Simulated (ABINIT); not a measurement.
## Worked example: self-consistent single point of Li₃Ag (I4mm, 4 atoms in the cell) in ABINIT

Method of the run: PBEsol, norm-conserving pseudopotentials (PseudoDojo nc-sr-04 PBEsol standard) (plane waves; ABINIT).

Input as run:

```
# Li3Ag, PseudoDojo nc-sr-04 PBEsol standard
pp_dirpath "./"
pseudos "Li.upf, Ag.upf"
acell 3*1.0 Angstrom
rprim
        -2.1027980000    2.1027980000    3.6575790000
         2.1027980000   -2.1027980000    3.6575790000
         2.1027980000    2.1027980000   -3.6575790000
natom 4
ntypat 2
znucl 3 47
typat 1 1 1 2
xred
         0.2500000000    0.7500000000    0.5000000000
         0.7500000000    0.2500000000    0.5000000000
         0.5068350000    0.5068350000    0.0000000000
         0.0000000000    0.0000000000    0.0000000000
ecut 41
ixc -116133
occopt 7
tsmear 0.00367493
nband 19
kptopt 1
ngkpt 5 5 5
nshiftk 1
shiftk 0 0 0
nstep 80
tolvrs 1.0e-11
prtwf 0
prtden 0
enunit 2
```

Output (repeated stretches shortened):

```
 Symmetries : space group I4 m m (#107); Bravais tI (body-center tetrag.)

 -outvars: echo values of preprocessed input variables --------
            acell      1.8897261329E+00  1.8897261329E+00  1.8897261329E+00 Bohr
             ecut      4.10000000E+01 Hartree
           enunit           2
              ixc     -116133
         kptrlatt        5    0    0      0    5    0      0    0    5
          kptrlen      3.97371233E+01
            natom           4
            nband          19
            ngfft          54      54      54
             nkpt          18
            nstep          80
             nsym           8
           ntypat           2
           occopt           7
            rprim     -2.1027980000E+00  2.1027980000E+00  3.6575790000E+00
                       2.1027980000E+00 -2.1027980000E+00  3.6575790000E+00
                       2.1027980000E+00  2.1027980000E+00 -3.6575790000E+00
          spgroup         107
           tolvrs      1.00000000E-11
           tsmear      3.67493000E-03 Hartree
            typat      1  1  1  2
             xred      2.5000000000E-01  7.5000000000E-01  5.0000000000E-01
                       7.5000000000E-01  2.5000000000E-01  5.0000000000E-01
                       5.0683500000E-01  5.0683500000E-01  0.0000000000E+00
                       0.0000000000E+00  0.0000000000E+00  0.0000000000E+00
            znucl        3.00000   47.00000

== DATASET  1 ==================================================================

 Real(R)+Recip(G) space primitive vectors, cartesian coordinates (Bohr,Bohr^-1):
 R(1)= -3.9737123  3.9737123  6.9118226  G(1)=  0.0000000  0.1258269  0.0723398
 R(2)=  3.9737123 -3.9737123  6.9118226  G(2)=  0.1258269  0.0000000  0.0723398
 R(3)=  3.9737123  3.9737123 -6.9118226  G(3)=  0.1258269  0.1258269  0.0000000
 Unit cell volume ucvol=  4.3656149E+02 bohr^3
 Angles (23,13,12)=  1.27015208E+02  1.27015208E+02  7.82258756E+01 degrees

 getcut: wavevector=  0.0000  0.0000  0.0000  ngfft=  54  54  54
         ecut(hartree)=     41.000   => boxcut(ratio)=   2.10345

12 -116133 1 -1 1944                          pspcod,pspxc,lmax,lloc,mmax
     nproj     2     2     0

12 -116133 2 -1 1538                          pspcod,pspxc,lmax,lloc,mmax
     nproj     2     2     2

   9.93204847E+02                                ecore*ucvol(ha*bohr**3)

_setup2: Arith. and geom. avg. npw (full set) are    5473.688    5473.678

--- !BeginCycle
solver: {iscf: 7, nstep: 80, nline: 4, wfoptalg: 0, }
tolerances: {tolvrs: 1.00E-11, }
...

     iter   Etot(hartree)      deltaE(h)  residm     vres2
 ETOT  1  -175.81695975218    -1.758E+02 1.464E-01 2.109E+03
 ETOT  2  -176.06392212473    -2.470E-01 8.326E-03 2.861E+03
 ETOT  3  -176.37101057469    -3.071E-01 2.082E-03 1.255E+02
 ETOT  4  -176.37642748122    -5.417E-03 8.075E-04 4.834E+01
 ETOT  5  -176.38013382562    -3.706E-03 1.229E-04 4.040E+00
 ETOT  6  -176.38043387197    -3.000E-04 2.947E-04 1.528E-01
 ETOT  7  -176.38044643585    -1.256E-05 5.483E-04 1.678E-03
 ETOT  8  -176.38044653943    -1.036E-07 2.308E-04 3.710E-04
 ETOT  9  -176.38044656983    -3.041E-08 4.923E-04 2.007E-05
 ETOT 10  -176.38044657143    -1.597E-09 1.221E-04 4.317E-08
 ETOT 11  -176.38044657143    -1.137E-13 1.247E-04 7.339E-10
 ETOT 12  -176.38044657143    -5.684E-13 4.972E-05 2.743E-12

 At SCF step   12       vres2   =  2.74E-12 < tolvrs=  1.00E-11 =>converged.

 Cartesian components of stress tensor (hartree/bohr^3)
  sigma(1 1)= -1.76254699E-06  sigma(3 2)=  0.00000000E+00
  sigma(2 2)= -1.76254699E-06  sigma(3 1)=  0.00000000E+00
  sigma(3 3)=  5.48325246E-06  sigma(2 1)=  0.00000000E+00

 ----iterations are completed or convergence reached----

 reduced coordinates (array xred) for    4 atoms
       0.250000000000      0.750000000000      0.500000000000
       0.750000000000      0.250000000000      0.500000000000
       0.506835000000      0.506835000000      0.000000000000
       0.000000000000      0.000000000000      0.000000000000
 cartesian forces (eV/Angstrom) at end:
    1      0.00000000000000     0.00000000000000     0.05893062348970
    2     -0.00000000000000     0.00000000000000     0.05893062348970
    3     -0.00000000000000    -0.00000000000000    -0.11078197944514
    4     -0.00000000000000    -0.00000000000000    -0.00707926753426
 frms,max,avg= 4.0071186E-02 1.1078198E-01   0.000E+00  0.000E+00 -6.194E-08 e/A
 length scales=  1.889726132886  1.889726132886  1.889726132886 bohr
              =  1.000000000000  1.000000000000  1.000000000000 angstroms
 Fermi (or HOMO) energy (hartree) =   0.13148   Average Vxc (hartree)=  -0.33091
 Eigenvalues (hartree) for nkpt=  18  k points:
 kpt#   1, nband= 19, wtk=  0.00800, kpt=  0.0000  0.0000  0.0000 (reduced coord)
  -3.25404   -1.91237   -1.91200   -1.91200   -1.54676   -1.53594   -1.53531   -0.05448
  -0.04272   -0.03911   -0.03911   -0.03520   -0.03066    0.25541    0.27833    0.27833
   0.30354    0.30907    0.30907
      occupation numbers for kpt#   1
   2.00000    2.00000    2.00000    2.00000    2.00000    2.00000    2.00000    2.00000
   2.00000    2.00000    2.00000    2.00000    2.00000    0.00000    0.00000    0.00000
   0.00000    0.00000    0.00000
 prteigrs : prtvol=0 or 1, do not print more k-points.

 Fermi (or HOMO) energy (eV) =   3.57766   Average Vxc (eV)=  -9.00440
 Eigenvalues (   eV  ) for nkpt=  18  k points:
 kpt#   1, nband= 19, wtk=  0.00800, kpt=  0.0000  0.0000  0.0000 (reduced coord)
 -88.54699  -52.03823  -52.02805  -52.02805  -42.08948  -41.79506  -41.77789   -1.48245
  -1.16250   -1.06426   -1.06426   -0.95795   -0.83431    6.95004    7.57384    7.57384
   8.25971    8.41017    8.41017
 prteigrs : prtvol=0 or 1, do not print more k-points.

--- !EnergyTerms
comment             : Components of total free energy in Hartree
kinetic             :  6.84089263481916E+01
hartree             :  6.05418179828383E+01
xc                  : -2.78896795985459E+01
Ewald energy        : -8.85357630768128E+01
psp_core            :  2.27506289043978E+00
local_psp           : -1.75587440409420E+02
non_local_psp       : -1.55931425064855E+01
internal            : -1.76380218369794E+02
'-kT*entropy'       : -2.28201637374670E-04
total_energy        : -1.76380446571432E+02
total_energy_eV     : -4.79955603705345E+03
band_energy         : -2.73552682411911E+01
...

-Cartesian components of stress tensor (GPa)         [Pressure= -1.9204E-02 GPa]
- sigma(1 1)= -5.18559140E-02  sigma(3 2)=  0.00000000E+00
- sigma(2 2)= -5.18559140E-02  sigma(3 1)=  0.00000000E+00
- sigma(3 3)=  1.61322830E-01  sigma(2 1)=  0.00000000E+00

 Calculation completed.
```

The run converged in 12 iterations.

The starting cell comes from a database of computed structures (which also holds hypothetical and non-ambient phases and stackings), without a prior relaxation at this level. Its lattice was rescaled by up to half a per cent. One atom was moved a little off its site on purpose.

Cost on one core of a shared machine: roughly 80 s.
